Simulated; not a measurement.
## A computed series for CuI: thickness series

The reference is CuI in the zinc blende structure (space group F-43m, No. 216).

```xyz
2
Lattice="0.0000 3.0115 3.0115 3.0115 0.0000 3.0115 3.0115 3.0115 0.0000" Properties=species:S:1:pos:R:3 pbc="T T T"
I      4.5173     4.5173     4.5173
Cu     0.0000     0.0000     0.0000
```

Cartesian axes are those of the cell as printed.

Free-standing slabs (2 atom(s) a layer) normal to [110] with 15 Å of vacuum; in-plane cell held at bulk, atoms relaxed.

Level of theory: r2SCAN/PAW, spin-orbit coupling left out.

Candidates:
(a) 3 layers
(b) 4 layers
(c) 6 layers
(d) 7 layers
(e) 5 layers

Base values:

The band gap is 1.67 eV.

Problem. Order them by band gap, highest first.

Solution. (b) 4 layers (2.13 eV), (e) 5 layers (2.02 eV), (c) 6 layers (1.98 eV), (d) 7 layers (1.93 eV), (a) 3 layers (1.23 eV)

The 3-layer slab falls out of the trend of the thicker ones. On relaxation its surface Cu atoms sink inwards until those of the two faces are only 2.54 Å apart, so it is no longer a plain cut of zinc blende.

Spin-orbit coupling, missing from the scalar runs, can matter with I. Stability against distortions was not tested. All final runs are without spin polarisation.
